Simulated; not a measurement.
# Effect of S interstitial (started 2.42 Å from the nearest host atom), symmetric start on CdS

Take a 16-atom supercell of CdS in the zinc blende structure (space group F-43m, No. 216; a = 5.927 Å) at its relaxed geometry as the base.

Perturbation: a neutral S interstitial (started 2.42 Å from the nearest host atom), symmetric start, atoms relaxed at fixed cell.

All numbers come from plane-wave PAW DFT at the PBE level (unnamed code 420 eV), without spin-orbit coupling. Settings: 4×4×4 k-points, 0.01 eV Fermi–Dirac smearing.

| quantity | base | changed | shift |
|---|---|---|---|
| pressure | 0.0 GPa | 2.4 GPa | +2.4 GPa |
| largest displacement of a host atom from its site in the perfect cell | – | about 0.5 Å | – |
| final site of the added atom | – | 3 Cd at 2.59 Å and 3 S at 2.71 Å | – |

Final structure:

```yaml
crystal:
  lattice:
    - [0.00000, 5.92662, 5.92662]
    - [5.92662, 0.00000, 5.92662]
    - [5.92662, 5.92662, 0.00000]
  atoms:
    - { symbol: S, position: [0.42557, 0.35814, 0.35814] }
    - { symbol: S, position: [0.36946, 0.38308, 0.87373] }
    - { symbol: S, position: [0.36946, 0.87373, 0.38308] }
    - { symbol: S, position: [0.36946, 0.87373, 0.87373] }
    - { symbol: S, position: [0.88097, 0.39257, 0.39257] }
    - { symbol: S, position: [0.88097, 0.39257, 0.83388] }
    - { symbol: S, position: [0.88097, 0.83388, 0.39257] }
    - { symbol: S, position: [0.84808, 0.88397, 0.88397] }
    - { symbol: Cd, position: [0.99726, 0.99350, 0.99350] }
    - { symbol: Cd, position: [0.99726, 0.99350, 0.51574] }
    - { symbol: Cd, position: [0.99726, 0.51574, 0.99350] }
    - { symbol: Cd, position: [0.06837, 0.47721, 0.47721] }
    - { symbol: Cd, position: [0.46203, 0.01266, 0.01266] }
    - { symbol: Cd, position: [0.51265, 0.98351, 0.50192] }
    - { symbol: Cd, position: [0.51265, 0.50192, 0.98351] }
    - { symbol: Cd, position: [0.51265, 0.50192, 0.50192] }
    - { symbol: S, position: [0.91494, 0.19502, 0.19502] }
```

The cell is small, so the values are those of an ordered compound at a high defect concentration; dilute-limit values will differ. The mesh was chosen for an insulator and is coarse for the gapless case. The defect started on the symmetric site and kept its symmetry, so it may sit on a saddle. Starting moments died away, wholly or in part, for S interstitial (started 2.42 Å from the nearest host atom); another magnetic solution may exist. The defect cell is spin-polarised and ends with 0.0 μB.
